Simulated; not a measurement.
**The (100) surface of fcc Al in its 1x1 cell, outermost plane spacing 2.02 Å in the ideal cut**

Level of theory: PBE (plane waves to 420 eV, PAW).

Model: 4-atom slab, 6.1 Å thick at the start (thin: gaps and levels are the slab's own), 13x13x1 mesh, Fermi-Dirac 0.1 eV, dipole correction, all atoms relaxed; symmetry of the start imposed; no spin, no spin-orbit, no U.

- surface energy (mean of both faces): 0.97 J/m²
- surface energy before relaxation: 0.98 J/m²
- work function of the top face: 4.33 eV
- energy released by relaxation: 0.009 eV
- cost: very roughly 27 core-seconds
